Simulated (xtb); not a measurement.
xtb 6.7.1, GFN2-xTB: Cr(hfac)(k2OAc)2, charge 0, multiplicity 4, 29 atoms. The geometry is a generated start, not checked to be a minimum at this level.

| Quantity | Value |
|---|---|
| run flags | --grad |
| method | GFN2-xTB |
| --acc | 1 (default) |
| --etemp (K) | 300 (default) |
| basis functions | 101 |
| valence electrons | 127 |

```xyz
29

Cr    -0.1230     0.6346     0.3424
F      3.7795    -1.2422    -1.4354
C      2.6717    -1.4417    -2.1524
F      2.7508    -2.6755    -2.6603
F      2.7083    -0.5916    -3.1842
C      1.4087    -1.2184    -1.2953
C      0.5033    -2.2721    -1.1572
C     -0.6491    -2.1206    -0.3813
C     -1.5696    -3.3555    -0.2826
F     -2.6969    -3.0888     0.3654
F     -1.8978    -3.8226    -1.4951
F     -0.9620    -4.3620     0.3610
O     -1.0081    -1.1060     0.2547
O      1.3133    -0.0753    -0.7925
H      0.6898    -3.2132    -1.6494
C     -0.9205     0.9712     4.1305
C     -0.6225     0.8167     2.6712
O     -1.3807     1.3009     1.7933
O      0.3970     0.1949     2.2684
H     -0.0193     1.2774     4.6558
H     -1.7155     1.6979     4.2671
H     -1.2329     0.0081     4.5310
C     -0.2327     3.9650    -1.6493
C     -0.1557     2.6652    -0.9100
O     -0.7972     1.6506    -1.2926
O      0.5385     2.5437     0.1315
H      0.7500     4.4281    -1.6814
H     -0.6238     3.8021    -2.6488
H     -0.9033     4.6289    -1.1048
```

Charge 0 and multiplicity 4 are set for this test and not shown to be the ground state. GFN-xTB has no spin term: --uhf 3 sets the occupations alone.

One run each on 1 thread. Values of broydamp tried: 0.02, 0.05, 0.1, 0.2, 0.4 (default), 0.6, 0.8, 1.

Problem. Which value of broydamp needs the fewest SCC iterations, and what happens away from it?

Solution. Fewest SCC iterations, within one of each other: 0.2 with 17, 0.4 (default) with 16. The count rises to 26 at 0.02. All converge to one solution.

```tsv
broydamp	SCC iterations	end
0.02	26	same solution
0.05	21	same solution
0.1	20	same solution
0.2	17	same solution
0.4 (default)	16	same solution
0.6	18	same solution
0.8	20	same solution
1	23	same solution
```
